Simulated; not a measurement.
**Monolayer 1T SnS2 under -4 % biaxial strain**

These are HSE06, at the PBE geometry (plane waves to 420 eV, PAW) values and carry that method's errors.

Set-up: 3 atoms; mesh 6x6x1; 0.025 eV smearing; dipole correction on; single point; on the structure that PBE left under its start's symmetry; no spin, no spin-orbit, no U.

* **gap of the slab on its k-mesh**: 2.29 eV
* **highest filled level below the top vacuum level**: 7.12 eV
* **cost**: roughly 110 core-seconds
